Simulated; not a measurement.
# What S → Ir does to ZnS

The parent structure is ZnS in the wurtzite structure (space group P6_3mc, No. 186; a = 3.845 Å, c = 6.306 Å).

One thing is altered: full substitution S → Ir, then cell and atoms are relaxed.

Computed with PBE (PAW, no SOC). Settings: 13×13×10 k-points, 0.05 eV Fermi–Dirac smearing, for the changed cell.

```json
[
 {"quantity": "volume per atom", "base": "20.18 Å³", "changed": "19.54 Å³", "shift": "-0.64 Å³"},
 {"quantity": "space group", "base": "P6_3mc (No. 186)", "changed": "P6_3/mmc (No. 194)", "shift": "–"},
 {"quantity": "shortest interatomic distance", "base": "2.357 Å", "changed": "2.463 Å", "shift": "+0.106 Å"},
 {"quantity": "band gap", "base": "2.08 eV", "changed": "zero", "shift": "–"}
]
```

No phonon test of stability was made. As relaxed here, ZnIr is a hypothetical phase, not in the database extracts checked. All final runs are without spin polarisation. ZnIr has a high density of states at the Fermi level and may be magnetic at this level.
